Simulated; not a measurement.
Take MoSe2 in the 2H-MoS2 type structure (space group P6_3/mmc, No. 194; a = 3.228 Å, c = 12.346 Å; layered, stacked along the Cartesian z axis) as the base. Axes: x lies along a and z along c of the hexagonal cell.

Perturbation: compressive biaxial strain of 2.23 % in the plane normal to [001], as in epitaxy on a mismatched substrate; the out-of-plane cell vector and the atoms relax.

Levels (PAW, earlier PAW set): PBEsol-D3(BJ) (420 eV, scalar-relativistic without spin-orbit coupling); HSE06 (420 eV, no SOC).

The geometry is relaxed with PBEsol-D3(BJ).

```
Property                  Value
----------------------  -------
PBEsol-D3(BJ) band gap  0.60 eV
```

With HSE06 at the same geometry, the band gap increases by 0.49 eV (0.60 eV → 1.09 eV).

Single points use the geometry relaxed with PBEsol-D3(BJ). HSE06 was sampled on its mesh, a few special points and the semilocal edge points, so its gap is an upper bound. No phonon test of stability was made.
